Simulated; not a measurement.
Take LaRu2P2 (space group I4/mmm, No. 139; a = 4.014 Å, c = 10.602 Å; a cell from a computed database, its experimental status unchecked) as the base. Axes: x, y, z lie along a, b, c of the conventional cell.

Level of theory: PBEsol, without spin-orbit coupling.

For the base:

* **Pressure**: 0.0 GPa
* **Shortest interatomic distance**: 2.317 Å

One thing is altered: a pure shear with ε_xy = ε_yx = 0.0142, atoms relaxed at fixed cell.

Problem. How does this affect the energy relative to the base, pressure and shortest interatomic distance?

Solution. The energy goes up by 6.3 meV/atom; the pressure (mean of the normal stresses, compression positive) goes from zero to 0.2 GPa; the shortest interatomic distance stays 2.317 Å.

Without a gap, meshes like the base's 16×16×16 leave anisotropic stresses uncertain by several tenths of a GPa, and small strain energies with them. The cells carry an imposed strain or load. Whether these cells are dynamically stable was not tested. The final runs are not spin-polarised. An odd electron count without spin: LaRu2P2.
